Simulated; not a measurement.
# Effect of Ag vacancy, symmetric start on AgI

The parent structure is a 16-atom supercell of AgI in the zinc blende structure (space group F-43m, No. 216; a = 6.576 Å) at its relaxed geometry.

Modification: a neutral Ag vacancy, symmetric start, atoms relaxed at fixed cell.

Calculations: r2SCAN (PAW, without spin-orbit coupling). Γ-centred 3×3×3 mesh, Fermi–Dirac width 0.01 eV.

```csv
quantity,base,changed,shift
pressure,0.0 GPa,-1.0 GPa,-1.0 GPa
energy gained by relaxation,–,0.09 eV,–
largest displacement of a host atom from its site in the perfect cell,–,0.12 Å,–
```

Other magnetic orders, which the real material may have, were not ruled out. The cell is small, so the values are those of an ordered compound at a high defect concentration; dilute-limit values will differ. The mesh was chosen for an insulator and is coarse for the gapless case. The defect started on the symmetric site and kept its symmetry, so it may sit on a saddle. The defect cell is spin-polarised and ends with 0.3 μB, a fractional moment that hangs on the mesh and smearing.
